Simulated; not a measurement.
Substrate model: Si(100) 2x1 dimer surface, one row of 4 dimers, 5 layers, bottom layer H-capped and fixed, every top atom capped by H; cell 7.7 x 15.3 Å; two neighbouring H replaced by OH; about 5 Å thick over the host's atoms, 24 atoms held; the lower dihydride is canted and the layers over it are shifted sideways by a few tenths of an Å, alike in all states. Computed with PBE-D3(BJ) (plane waves to 420 eV, PAW). Sampling: 2x1x1 k points. The slab states were run without spin polarisation. Slab thickness, cell and mesh are as stated and are not converged limits. All energies are electronic energies at 0 K, without vibrations.

Step: BF3 exchanges a ligand with a surface O-H group and HF forms. Start, atoms near the reaction:

```csv
atom,x (Å),y (Å),z (Å)
Si(32),1.692,8.301,7.593
Si(34),4.068,8.317,7.450
O(62),4.444,8.303,9.183
H(63),3.631,8.321,9.737
O(64),1.575,8.241,9.262
H(65),8.355,8.091,9.654
B(a0),5.773,8.833,9.904
F(a1),5.351,9.350,11.095
F(a2),6.336,9.750,9.025
F(a3),6.612,7.717,10.037
```

An image on its path:

```
atom    x (Å)  y (Å)   z (Å)
------  -----  -----  ------
Si(32)  1.681  8.307   7.618
Si(34)  4.067  8.312   7.499
O(62)   4.470  8.254   9.224
H(63)   3.699  8.357   9.830
O(64)   1.508  8.269   9.276
H(65)   8.282  8.158   9.670
B(a0)   5.665  8.840  10.115
F(a1)   4.965  9.148  11.264
F(a2)   6.212  9.913   9.444
F(a3)   6.599  7.816  10.275
```

Q: Which atoms feel the largest forces, and does the image come before the top or after it?

A: 
| atom | Fx | Fy | Fz (eV/Å) |
|---|---|---|---|
| H(63) | -0.23 | -0.18 | -0.34 |
| F(a1) | 0.29 | 0.09 | 0.10 |
| B(a0) | 0.00 | 0.07 | 0.14 |
The image lies before the top, +0.10 eV over the start.
